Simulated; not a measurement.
The band gap in a series of structures.

Cell A: TiO2 (rutile, P4₂/mnm), 6 atoms in the cell; spin state with PBE: run without spin, k-point mesh 12×8×8 on the run's own vectors.
```
CELL_PARAMETERS angstrom
      0.00000     0.00000     2.96367
      4.64355     0.00000     0.00000
      0.00000     4.64355     0.00000
ATOMIC_POSITIONS crystal
  Ti 0.00000 0.00000 0.00000
  Ti 0.50000 0.50000 0.50000
  O  0.00000 0.30512 0.30512
  O  0.50000 0.19488 0.80512
  O  0.00000 0.69488 0.69488
  O  0.50000 0.80512 0.19488
```

Cell B: TiO2 (Pbcn), 12 atoms in the cell; spin state with PBE: run without spin, k-point mesh 8×8×6 on the run's own vectors.
```yaml
crystal:
  lattice:
    - [-4.57939, 0.00000, 0.00000]
    - [0.00000, 0.00000, -4.92274]
    - [0.00000, -5.57484, 0.00000]
  atoms:
    - { symbol: Ti, position: [0.50000, 0.25000, 0.32238] }
    - { symbol: Ti, position: [0.50000, 0.75000, 0.67762] }
    - { symbol: Ti, position: [0.00000, 0.75000, 0.17762] }
    - { symbol: Ti, position: [0.00000, 0.25000, 0.82238] }
    - { symbol: O, position: [0.27112, 0.91908, 0.38051] }
    - { symbol: O, position: [0.72888, 0.08092, 0.61949] }
    - { symbol: O, position: [0.22888, 0.41908, 0.11949] }
    - { symbol: O, position: [0.77112, 0.58092, 0.88051] }
    - { symbol: O, position: [0.77112, 0.08092, 0.11949] }
    - { symbol: O, position: [0.22888, 0.91908, 0.88051] }
    - { symbol: O, position: [0.72888, 0.58092, 0.38051] }
    - { symbol: O, position: [0.27112, 0.41908, 0.61949] }
```

Computed with an electronic-structure code (plane waves, PAW), its PAW set soft_1, cutoff 500 eV. The structures are at rest with PBE; other levels are single points on them. Neutral cells; Fermi-Dirac smearing of at most 0.05 eV in the solids, energies taken to zero width. The lattices are those relaxed with PBE, so at other levels the solids can be strained. Cells are local rest points, mostly with their start's symmetry. A dispersion term ran beside these levels; it doesn't touch the electrons. Gaps are highest filled to lowest empty Kohn-Sham level on the run's k-point mesh, states of defects and surfaces included; edges off the mesh make the true gap smaller, and under 0.08 eV counts as none; a gap is called direct where the least direct separation is within 0.02 eV of it.

Give the band gap (eV) at the level r2SCAN, cell by cell.


```tsv
system	r2SCAN
A	2.19 (direct)
B	2.99 (indirect)
```

With r2SCAN the value of B exceeds that of A by 0.8 eV.

The program is a code for electronic structure.
